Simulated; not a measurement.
**TeO2 (P2₁2₁2₁, No. 19)**

Computed with HSE06 (plane waves, PAW).

Run with plane-wave cutoff 500 eV, 6×4×4 k mesh (along the axes of the cell as run), gaussian smearing 0.02 eV, scalar-relativistic PAW data made under PBE.

Cell: relaxed with r²SCAN: a = 4.434 Å, b = 4.884 Å, c = 8.781 Å, α = 90.00°, β = 90.00°, γ = 90.00°.

band gap: 4.31 eV (on the SCF k mesh)

Note: cell and atoms aren't relaxed at this level (largest force component 0.40 eV/Å, pressure -1.5 GPa).

Spin–orbit coupling is not included.

Static lattice: no zero-point or thermal effects.

Cost on a shared machine: roughly 24 core-minutes.
